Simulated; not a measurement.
## CsPbCl3: energy against strain

CsPbCl3 (cubic perovskite, Pm-3m, 37.737 Å³/atom at rest) under an equal strain ε in the (001) plane with the normal axis free, as in a coherent film. PBE in a plane-wave DFT program (PAW, default set), 420 eV, 6×6×6 Γ-centred mesh, Fermi-Dirac smearing 0.05 eV; ions are relaxed within the symmetry of each cell.

Here s stands for strain and y for E less E0.

| strain (%) | E less E0 (meV/atom) |
|---|---|
| -1.20 | 1.94 |
| -0.60 | 0.47 |
| 0.00 | 0.00 |
| 0.60 | 0.45 |
| 1.20 | 1.77 |
| 3.00 | ? |

Task: Fit y against s with a parabola, and predict the withheld value at s = 3.00.

Result: Least squares gives y = -0.003 - 0.0600·s + 1.2897·s². Residuals (row less fit): 0.014, -0.027, 0.003, 0.025, -0.012; standard error 0.029 (degrees of freedom: 2). Twice the quadratic coefficient over the volume, 2 × 1.2897 meV × 10⁴ × 0.1602 / 37.737 Å³, is twice the biaxial elastic modulus of this plane = 110 ± 1.8 GPa. At the withheld row, y = -0.003 - 0.0600 × 3.0 + 1.2897 × 3.0² = 11.424 meV/atom. The calculation gives 10.35 meV/atom, 1.074 meV/atom below the prediction (10.4 % of the range of y in the table). The row lies outside the fitted rows, so this is an extrapolation. From the scatter of the fitted rows alone, a prediction at this place has a standard error of 0.188 meV/atom, so the miss is 5.7 times that.

One order more, fitted to all 11 runs of the series, follows each within 0.01, so the miss is the next term of a smooth law. The primitive cell can neither tilt nor turn polar against its symmetry, as such crystals can under strain. CsPbCl3 is here the ideal cubic form; the compound distorts at low or room temperature. Rows are the converged runs of the series near zero and its far end; series whose fitted rows scatter by over a few per cent of the range, as at a crossing or softening among them, aren't shown in this form. Most that stay on the fit to the last digits aren't either.
